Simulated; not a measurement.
Start from ZrIr₃ in the Cu3Au type structure (space group Pm-3m, No. 221; a = 3.9339 Å; relaxed with 0.1 eV smearing). Axes: x, y, z lie along the cube axes.

All numbers come from PBEsol, no SOC.

Before the change:

```
Quantity                        Result
-----------------------------  -------
Pressure                       0.0 GPa
Shortest interatomic distance  2.782 Å
```

One thing is altered: the cell is stretched by 5.05 % along y with no lateral relaxation; the atoms relax in the strained cell.

Question: What does the calculation give for the energy relative to the base after the change?

Answer: The energy grows by 49 meV/atom.

Question: What does the calculation give for the pressure after the change?

Answer: The pressure (mean of the normal stresses, compression positive) goes from zero to -12.7 GPa.

Question: What happens to the shortest interatomic distance?

Answer: The shortest interatomic distance is still 2.782 Å.

No phonon test of stability was made. All final runs are without spin polarisation.
